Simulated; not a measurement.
Fermi-surface figures of metals: double-hcp Co (P6_3/mmc, four layers a cell) under two functionals (unnamed code without spin-orbit coupling). The PBE cell:

```
Co
1.0
    2.49808     0.00000     0.00000
   -1.24904     2.16340     0.00000
    0.00000     0.00000     8.07879
Co
4
Cartesian
  0.00000   0.00000   0.00000
  0.00000   0.00000   4.03939
  0.00000   1.44226   2.01970
  1.24904   0.72113   6.05909
```
Both runs started spin-polarised and ended ferromagnetic.

```json
[
 {"Functional": "PBE", "cell relaxed with": "PBE", "volume (Å³/atom)": "10.92", "density of states at the Fermi level per atom": "0.88 states/eV", "Drude plasma energy": "6.1 eV", "root-mean-square Fermi velocity": "4.2 ×10⁵ m/s"},
 {"Functional": "r2SCAN", "cell relaxed with": "PBEsol", "volume (Å³/atom)": "10.42", "density of states at the Fermi level per atom": "(withheld)", "Drude plasma energy": "(withheld)", "root-mean-square Fermi velocity": "(withheld)"}
]
```

Q: Given the cheaper levels, estimate the r2SCAN row.

A: 
- r2SCAN, density of states at the Fermi level per atom: 0.60 states/eV
- r2SCAN, Drude plasma energy: 7.0 eV
- r2SCAN, root-mean-square Fermi velocity: 5.7 ×10⁵ m/s

For the density of states at the Fermi level per atom, PBE gives 0.88 states/eV and r2SCAN 0.60 states/eV: PBE lies 47 % above.

The PBE and r2SCAN rows stand on cells whose volumes differ by 4.8 %, so the difference holds the effect of the cell as well as that of the functional.

Metals at this level; values at 300 K, both spins, means over directions. As a rough test of the mesh, the Fermi surface's area from every second k point differs by up to 6 %. Spin-orbit coupling is left out.

This double-hcp stacking is not the form of Co stable at room temperature and pressure; that is ordinary hcp Co, with two layers a cell and the same space group. Ferromagnetic order is imposed in Co (P6_3/mmc).
